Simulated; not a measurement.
The starting structures come from a database of crystals and need not be the phases stable at ambient conditions.

 Where the default PAW files enter, the runs use the earlier of the program's two default sets.

Here is the system:

```yaml
crystal:
  lattice:
    - [3.82886, 0.00000, 0.00000]
    - [-1.91443, 5.35268, 0.00000]
    - [0.00000, 0.00000, 12.67273]
  atoms:
    - { symbol: Si, position: [0.75727, 0.51454, 0.94511] }
    - { symbol: Si, position: [0.24273, 0.48546, 0.05489] }
    - { symbol: Si, position: [0.24273, 0.48546, 0.44511] }
    - { symbol: Si, position: [0.75727, 0.51454, 0.55489] }
    - { symbol: Si, position: [0.42869, 0.85738, 0.15727] }
    - { symbol: Si, position: [0.57131, 0.14262, 0.84273] }
    - { symbol: Si, position: [0.57131, 0.14262, 0.65727] }
    - { symbol: Si, position: [0.42869, 0.85738, 0.34273] }
    - { symbol: Si, position: [0.97127, 0.94254, 0.90937] }
    - { symbol: Si, position: [0.02873, 0.05746, 0.09063] }
    - { symbol: Si, position: [0.02873, 0.05746, 0.40937] }
    - { symbol: Si, position: [0.97127, 0.94254, 0.59063] }
```

Space group of this cell: Cmcm. The cell is taken as given.

The current runs along the normal of the first two printed vectors. All runs by the program, plane waves and PAW, without spin-orbit coupling; the base is r2SCAN. Gaps are read on an 8×8×4 k-mesh, so the true ones can be somewhat smaller, and shifts of a few hundredths of an eV are uncertain. κ is the slowest decay in the gap over an 8×6 mesh of wavevectors across the current.

```json
[
 {"run": "base", "mean pressure (GPa)": "0.2", "gap (eV)": "0.69", "mid-gap κ (1/Å)": "0.150"},
 {"run": "all lengths scaled by 0.98", "mean pressure (GPa)": "6.4", "gap (eV)": "[?]", "mid-gap κ (1/Å)": "[?]"},
 {"run": "all lengths scaled by 1.02", "mean pressure (GPa)": "-4.5", "gap (eV)": "0.75", "mid-gap κ (1/Å)": "0.155"},
 {"run": "lda in place of r2scan", "mean pressure (GPa)": "-1.8", "gap (eV)": "0.40", "mid-gap κ (1/Å)": "0.134"},
 {"run": "lengths across the current scaled by 0.98, ions clamped", "mean pressure (GPa)": "4.3", "gap (eV)": "[?]", "mid-gap κ (1/Å)": "[?]"},
 {"run": "lengths across the current scaled by 1.02, ions clamped", "mean pressure (GPa)": "-3.1", "gap (eV)": "0.72", "mid-gap κ (1/Å)": "0.151"},
 {"run": "lengths along the current scaled by 0.97, ions clamped", "mean pressure (GPa)": "3.0", "gap (eV)": "0.65", "mid-gap κ (1/Å)": "0.144"},
 {"run": "lengths along the current scaled by 1.03, ions clamped", "mean pressure (GPa)": "-2.1", "gap (eV)": "0.70", "mid-gap κ (1/Å)": "0.143"},
 {"run": "pbesol in place of r2scan", "mean pressure (GPa)": "-0.3", "gap (eV)": "0.40", "mid-gap κ (1/Å)": "[?]"}
]
```

Q: What belongs in the gaps?

A: 
- all lengths scaled by 0.98, gap (eV): 0.62
- all lengths scaled by 0.98, mid-gap κ (1/Å): 0.142
- lengths across the current scaled by 0.98, ions clamped, gap (eV): 0.63
- lengths across the current scaled by 0.98, ions clamped, mid-gap κ (1/Å): 0.135
- pbesol in place of r2scan, mid-gap κ (1/Å): 0.136
